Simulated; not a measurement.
```
CELL_PARAMETERS angstrom
      2.87823     0.00000     0.00000
     -1.43912     2.49262     0.00000
      0.00000     0.00000    13.02248
ATOMIC_POSITIONS crystal
  Al 0.33333 0.66667 0.25000
  Al 0.66667 0.33333 0.75000
  V  0.33333 0.66667 0.58523
  V  0.66667 0.33333 0.41477
  V  0.66667 0.33333 0.08523
  V  0.33333 0.66667 0.91477
  C  0.00000 0.00000 0.00000
  C  0.00000 0.00000 0.50000
```

V2AlC (P6_3/mmc), PBEsol, DFPT electron-phonon coupling, linearised Boltzmann equation (plane waves, PAW, scalar-relativistic): the phonon-limited resistivity at 300 K is 12.3 μΩ·cm (x, the basal plane), 12.3 μΩ·cm (y, the basal plane), 49.2 μΩ·cm (z, c). Third figures are kept for the arithmetic.

Problem. How anisotropic is it, and between which bounds lies a dense polycrystal with random grains and no boundary scattering?

Solution. Largest over smallest: 4.0. Upper bound, grains in series: (12.3 + 12.3 + 49.2)/3 = 25 μΩ·cm. Lower bound, grains side by side: 3/Σ(1/ρ) = 16.4 μΩ·cm. The best single-crystal direction lies 25 % under the lower bound.

Problem. The current-weighted mean free path is 8.59 nm along x and 7.00 nm along z. How does ρ₀ℓ differ between these directions?

Solution. x: 12.3 × 8.59 = 10.6×10⁻¹⁶ Ω·m²; z: 49.2 × 7.00 = 34×10⁻¹⁶ Ω·m², a ratio of 3.3. The size effect in a wire also hangs on the velocities towards its walls, so the isotropic formulas don't carry over to this crystal.

A metal at this level (no band gap). Only scattering by harmonic phonons is included (no impurities, grain boundaries, electron-electron scattering or thermal expansion). Spin-orbit coupling is left out. Halving the electron mesh (32x32x8) moves the resistivity by up to 7 % at 300 K, the mean free path by up to 8 %. Smearing 0.20 eV; phonons on a 6x6x1 q mesh, which this run doesn't test.

Computed structure with no diffraction record at hand here (it may be known, metastable or hypothetical): V2AlC (P6_3/mmc). Treated as nonmagnetic (a ferromagnetic start lost its moment, other orders weren't tried): V2AlC (P6_3/mmc).
